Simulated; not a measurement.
DFT, PBE, plane waves, the program's default PAW files, spin-polarised: CuCl2 (from the phase in space group 12, mp-30999), 3 atoms, spin-polarised from a ferromagnetic start (1 μB on Cu). Basis and mesh were picked for this test and aren't claimed converged.

cell: 3.84, 3.84, 6.85 Å; 116.2, 116.2, 51°
task: single point
k mesh: 8×8×4
hamiltonian.xc: pbe
kind of files: paw
scf.occupations.method: fermi_dirac
scf.occupations.width: 0.05 eV
output.forces: true
magnetization.spin_polarized: true
binding of workers (--pin): off
k-point pools (--kpoint-pools): 1
memory maximum (--max-ram): 8GiB
accuracy: medium (default)
basis.precision: auto (default)
basis.xc_grid: 2 (default)
scf.eigensolver.kind: auto (default)
scf.convergence.dr2_threshold: 1e-07 (default)
scf.lower_state_search: light (default)
k-points after symmetry (for each spin): 78
bands at the start: 21
electrons: 33
plane waves at Γ: 1335
cutoff (eV): 420
FFT grid: 27×27×48
symmetry operations: 4

One run each.

All on 4 threads. Base settings, kept where nothing else is said: scf.mixing.algorithm = auto (default), scf.mixing.preconditioner = auto (default), scf.algorithm = auto (default) (scf.mixing.beta, scf.mixing.ndim, scf.mixing.q_tf, scf.mixing.beta_mag not set). The settings tried:
- scf.mixing.algorithm = broyden, scf.mixing.beta = 1
- scf.mixing.preconditioner = kerker_dos
- scf.mixing.algorithm = broyden, scf.mixing.preconditioner = none
- scf.mixing.algorithm = broyden, scf.mixing.beta = 0.1
- scf.mixing.algorithm = broyden, scf.mixing.preconditioner = kerker, scf.mixing.q_tf = 0.5 1/Å
- scf.mixing.ndim = 4
- scf.mixing.algorithm = msr1
- scf.mixing.algorithm = broyden, scf.mixing.beta_mag = 0.3
- scf.algorithm = direct_min
- scf.mixing.ndim = 16
- scf.mixing.algorithm = broyden, scf.mixing.preconditioner = kerker, scf.mixing.q_tf = 1.5 1/Å
- scf.mixing.algorithm = anderson, scf.mixing.ndim = 1
- scf.mixing.algorithm = broyden, scf.mixing.beta = 0.3
- scf.mixing.preconditioner = kerker
- scf.mixing.algorithm = broyden
- scf.mixing.algorithm = broyden, scf.mixing.preconditioner = kerker
- scf.mixing.algorithm = anderson, scf.mixing.ndim = 16
- scf.mixing.preconditioner = resta
- scf.mixing.algorithm = anderson, scf.mixing.ndim = 4
- scf.mixing.algorithm = anderson
- scf.mixing.preconditioner = ldos
- scf.mixing.algorithm = broyden, scf.mixing.beta = 0.7
- the base settings
- scf.mixing.algorithm = broyden, scf.mixing.beta_mag = 2
- scf.mixing.preconditioner = none
- scf.mixing.preconditioner = local_kerker

Task: Name the extremes by SCF iterations: fewest, most, and any that don't converge.

Result: Fewest SCF iterations, with those close behind: scf.mixing.preconditioner = none (12); scf.mixing.preconditioner = resta (12); scf.mixing.algorithm = broyden, scf.mixing.preconditioner = none (15); scf.mixing.algorithm = broyden, scf.mixing.preconditioner = kerker, scf.mixing.q_tf = 0.5 1/Å (15); scf.mixing.algorithm = broyden, scf.mixing.preconditioner = kerker, scf.mixing.q_tf = 1.5 1/Å (15). Most among those that reach the base run's result: scf.mixing.algorithm = anderson, scf.mixing.ndim = 1 (79). All converged. In the base run the program took: scf.mixing.algorithm MSR1, scf.eigensolver.kind band_cg, --slots 4.

| setting | SCF iterations | applications of H to a band | end |
|---|---|---|---|
| scf.mixing.preconditioner = none | 12 | 90823 | converged |
| scf.mixing.preconditioner = resta | 12 | 90823 | converged |
| scf.mixing.algorithm = broyden, scf.mixing.preconditioner = none | 15 | 110817 | converged, no check of stability |
| scf.mixing.algorithm = broyden, scf.mixing.preconditioner = kerker, scf.mixing.q_tf = 0.5 1/Å | 15 | 111990 | converged, no check of stability |
| scf.mixing.algorithm = broyden, scf.mixing.preconditioner = kerker, scf.mixing.q_tf = 1.5 1/Å | 15 | 100181 | converged, no check of stability |
| scf.mixing.preconditioner = kerker_dos | 18 | 126201 | converged |
| scf.mixing.preconditioner = ldos | 18 | 129001 | converged |
| scf.algorithm = direct_min | 18 | 277156 | converged |
| scf.mixing.preconditioner = local_kerker | 19 | 134324 | converged |
| scf.mixing.algorithm = broyden, scf.mixing.beta = 0.7 | 19 | 138690 | converged, no check of stability |
| scf.mixing.ndim = 4 | 19 | 117971 | converged |
| scf.mixing.ndim = 16 | 19 | 126571 | converged |
| the base settings | 20 | 143265 | converged |
| scf.mixing.algorithm = msr1 | 20 | 145577 | converged |
| scf.mixing.preconditioner = kerker | 20 | 143265 | converged |
| scf.mixing.algorithm = broyden, scf.mixing.beta = 1 | 20 | 161449 | converged, no check of stability |
| scf.mixing.algorithm = broyden, scf.mixing.beta_mag = 0.3 | 23 | 150776 | converged, no check of stability |
| scf.mixing.algorithm = broyden | 24 | 148484 | converged, no check of stability |
| scf.mixing.algorithm = anderson | 24 | 160507 | converged, no check of stability |
| scf.mixing.algorithm = broyden, scf.mixing.preconditioner = kerker | 24 | 148484 | converged, no check of stability |
| scf.mixing.algorithm = broyden, scf.mixing.beta = 0.3 | 24 | 148484 | converged, no check of stability |
| scf.mixing.algorithm = anderson, scf.mixing.ndim = 16 | 24 | 145553 | converged, no check of stability |
| scf.mixing.algorithm = anderson, scf.mixing.ndim = 4 | 25 | 161245 | converged, no check of stability |
| scf.mixing.algorithm = broyden, scf.mixing.beta_mag = 2 | 26 | 173370 | converged, no check of stability |
| scf.mixing.algorithm = broyden, scf.mixing.beta = 0.1 | 32 | 234683 | converged, no check of stability |
| scf.mixing.algorithm = anderson, scf.mixing.ndim = 1 | 79 | 285354 | converged, no check of stability |

An iteration's cost differs between solvers, so these counts don't give the time.

Keys are those of the program.
